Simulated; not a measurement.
Consider the following.

Host crystal: beta Ga2O3, with a band gap (PBE, scalar-relativistic without spin-orbit coupling).

End structure of Cu on the 1x1 (100) surface of beta Ga2O3 (cut with top plane Ga + 2 O), one in a 1x1 cell, started at the site 'hollow Ga-O-O over Ga at depth 3.2 Å':

```
CELL_PARAMETERS angstrom
      3.08342     0.00000     0.00000
      0.00000     5.87726     0.00000
      0.00000     0.00000    29.50000
ATOMIC_POSITIONS crystal
  O  0.50000 0.71473 0.32740
  O  0.50000 0.28361 0.32800
  Ga 0.00000 0.49961 0.33711
  Ga 0.50000 0.99844 0.35756
  O  0.00000 0.99641 0.39383
  O  0.00000 0.50340 0.40229
  Ga 0.50000 0.49755 0.43713
  Ga 0.00000 0.01015 0.46104
  O  0.50000 0.21809 0.46594
  O  0.50000 0.77578 0.46860
  O  0.99969 0.97695 0.53170
  O  0.99961 0.53184 0.53472
  Ga 0.49965 0.74114 0.53822
  Ga 0.99919 0.25317 0.56416
  O  0.49917 0.24719 0.59977
  O  0.50015 0.75695 0.60535
  Ga 0.00022 0.75273 0.64095
  Ga 0.49620 0.26439 0.66541
  O  0.99817 0.47421 0.67231
  O  0.00455 0.03064 0.67415
  Cu 0.88536 0.09647 0.74129
```

Slab: 21 atoms, 10.2 Å thick at the start under the adsorbate (thin: gaps and levels are the slab's own); k 6x4x1, smearing 0.01 eV, dipole-corrected; 10 atoms held, the rest relaxed; no symmetry held; spin-polarised, no spin-orbit, no U, no dispersion correction. The slab shows no gap over 0.04 eV on its mesh. The starting moment vanished. At the end it is bonded to Ga + O. In PBE it is, or lies within 0.03 eV of, the lowest of the starts that converged.

A negative adsorption energy means that the adsorbate is more stable on the surface than in its reference.

Problem. Estimate the adsorption energy against an atom of fcc Cu that the program with PBE returns for this input.

Solution. 2.17 eV

Problem. What is the computed change of the step from the bottom to the top vacuum level, against the clean slab (PBE)?

Solution. -0.23 eV
